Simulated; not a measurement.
Take TaC in the rock salt structure (space group Fm-3m, No. 225; a = 4.440 Å; relaxed with 0.1 eV smearing) as the base. Axes: x, y, z lie along the cube axes.

Now apply this change: the symmetric strain tensor [0.0125 -0.0099 0.0025; -0.0099 0.0067 0.0127; 0.0025 0.0127 0.0173], atoms relaxed at fixed cell.

Levels (PAW, earlier PAW set): PBEsol (420 eV, no spin-orbit coupling); r2SCAN (500 eV, no spin-orbit coupling).

The geometry is relaxed with PBEsol.

| Property | Value |
|---|---|
| PBEsol pressure | -11.4 GPa |

With r2SCAN at the same geometry, the pressure goes up by 4.8 GPa to -6.6 GPa.

Single points use the geometry relaxed with PBEsol. Their cutoffs differ, which shifts pressures a little. Stability against distortions was not tested. All final runs are without spin polarisation. An odd electron count without spin: TaC.
